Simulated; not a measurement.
The reference is SrHfO3 (space group I4/mcm, No. 140; a = 5.714 Å, c = 8.271 Å; a cell from a computed database, its experimental status unchecked).

Structures relaxed with plane-wave PAW DFT at the PBEsol level (unnamed code 420 eV), no spin-orbit coupling.

Base:

Simulated powder pattern, Co Kα, λ = 1.79026 Å (kinematic, ideal powder, no thermal factors, no anomalous dispersion; the 14 strongest lines at most, above 2 %, up to 2θ = 90°):

| 2θ (°) | I/Imax (%) | hkl |
|---|---|---|
| 25.00 | 12 | (002) |
| 25.60 | 20 | (110) |
| 36.08 | 100 | (112) |
| 36.52 | 54 | (200) |
| 51.30 | 16 | (004) |
| 52.60 | 27 | (220) |
| 59.39 | 5.7 | (310) |
| 64.60 | 22 | (204) |
| 65.45 | 43 | (312) |
| 76.55 | 18 | (224) |
| 77.60 | 8.0 | (400) |
| 86.64 | 10.0 | (116) |
| 88.69 | 8.5 | (332) |
| 88.94 | 11 | (420) |

Perturbation: every Hf is replaced by Ti, then cell and atoms are relaxed.

Task: Predict the new powder pattern.

Result: 
Simulated powder pattern, Co Kα, λ = 1.79026 Å (kinematic, ideal powder, no thermal factors, no anomalous dispersion; the 14 strongest lines at most, above 2 %, up to 2θ = 90°):

```json
[
 {"2θ (°)": "26.51", "I/Imax (%)": "2.0", "hkl": "(002)"},
 {"2θ (°)": "26.68", "I/Imax (%)": "4.3", "hkl": "(110)"},
 {"2θ (°)": "37.96", "I/Imax (%)": "100", "hkl": "(112)"},
 {"2θ (°)": "38.08", "I/Imax (%)": "52", "hkl": "(200)"},
 {"2θ (°)": "47.00", "I/Imax (%)": "31", "hkl": "(202)"},
 {"2θ (°)": "54.58", "I/Imax (%)": "21", "hkl": "(004)"},
 {"2θ (°)": "54.96", "I/Imax (%)": "39", "hkl": "(220)"},
 {"2θ (°)": "68.49", "I/Imax (%)": "19", "hkl": "(204)"},
 {"2θ (°)": "68.74", "I/Imax (%)": "38", "hkl": "(312)"},
 {"2θ (°)": "81.16", "I/Imax (%)": "23", "hkl": "(224)"},
 {"2θ (°)": "81.47", "I/Imax (%)": "11", "hkl": "(400)"}
]
```

The indices refer to each structure's own conventional cell; one index is shown for lines that coincide.

Stability against distortions was not tested. The final runs are not spin-polarised. This is not the structure that SrTiO3 has at room temperature and ambient pressure.
